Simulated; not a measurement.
Take ZrS$_{2}$ in the CdI2 type structure (space group P-3m1, No. 164; a = 3.635 Å, c = 5.720 Å; layered, stacked along the Cartesian z axis) as the base. Axes: x lies along a and z along c of the hexagonal cell.

The values are results of DFT with PBE-D3(BJ), PAW potentials and a 420 eV plane-wave cutoff, without spin-orbit coupling, not measurements.

Perturbation: uniaxial strain ε_xx = +1.00 %, all other strain components held at zero; the atoms relax in the strained cell.

Predict the stress tensor and what it implies for the stiffness.

Stress of the strained cell less that of the base (GPa, compression positive):
```
  -1.33    0.00    0.00
   0.00   -0.24    0.06
   0.00    0.06   -0.07
```

Then −Δσ_ii/ε with ε = 0.0100 gives relaxed-ion elastic constants: C11 ≈ 133 GPa.

Whether these cells are dynamically stable was not tested.
